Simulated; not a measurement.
Defect: Si vacancy in TiSi2 (Cmcm), neutral cell. Level of theory: PBE, PAW (plane waves to 420 eV).

Cell of 72 host sites held at the relaxed PBE lattice; a 2×1×2 k-point mesh shifted by half a step along a and c; Fermi-Dirac width 0.10 eV, spin-restricted; finite-size errors left in. Energies are static. Forms of the defect that were not tried may lie lower. The start lies 0.21 eV above the lowest site run (PBE).

Barriers: single points on a 3×2×4 k-point mesh shifted by half a step at the bands' geometries.

The step: one Si atom jumps into the vacancy from a nearby Si site; the atom moves 2.29 Å along (-0.46, 0.00, -0.45) of the unit cell; the moving atom starts with neighbours Si at 2.51, Si at 2.53, Si at 2.58, Si at 2.99, Si at 3.02, Si at 3.17, Si at 3.20; 2 Ti at 2.65, 2 Ti at 2.74 Å and ends with Si at 2.51, Si at 2.53, Si at 2.58, Si at 2.99, Si at 3.02, Si at 3.17, Si at 3.20; 2 Ti at 2.65, 2 Ti at 2.74 Å.

Problem. What is the computed migration barrier of this step (PBE, PAW)?

Solution. 0.53 eV, the same both ways. At the saddle the moving atom has neighbours 2 Si at 2.75, 3 Si at 2.77, Si at 2.78; 2 Ti at 2.46 Å. The saddle point's order was not checked, and it lies on a symmetry element of the cell, where a band can be held.
